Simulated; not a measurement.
System: LaTiO2N (within 0.1 Å of Cm, No. 8, 20 atoms in the cell; start mp-754453). Method: LDA (PAW).

Run with plane-wave cutoff 520 eV, 6×6×4 k mesh (along the axes of the cell as run), Fermi–Dirac smearing 0.01 eV, no spin polarisation, scalar-relativistic PAW data made under PBE.

Cell (relaxed at this level):

```
LaTiNO2
1.0
    5.51820    -0.04769     0.00363
   -0.08498     5.51763     0.00331
   -0.00042    -0.00016     7.72366
La Ti N O
4 4 4 8
Direct
  0.50058   0.00485   0.76868
  0.50076   0.00473   0.24168
  0.00471   0.50072   0.24169
  0.00487   0.50061   0.76869
  0.50940   0.50943   0.00335
  0.50466   0.50464   0.51237
  0.99369   0.99371   0.00609
  0.00135   0.00134   0.50114
  0.24764   0.75019   0.99709
  0.54654   0.54641   0.74258
  0.75016   0.24756   0.99721
  0.75080   0.75072   0.05224
  0.24658   0.75160   0.49147
  0.24694   0.24696   0.94808
  0.24617   0.24615   0.54952
  0.44001   0.44009   0.25107
  0.75153   0.75154   0.44125
  0.75163   0.24661   0.49133
  0.94788   0.94799   0.74068
  0.05424   0.05412   0.25381
```

### Question
Give the computed band gap and Γ–Γ gap.

### Answer

- band gap: 0.31 eV (on the SCF k mesh)
- Γ–Γ gap: 0.36 eV

Spin–orbit coupling is not included.

The computed numbers hold no vibrational or temperature effects.

A start named mp-… is a Materials Project structure, which need not be a measured phase.
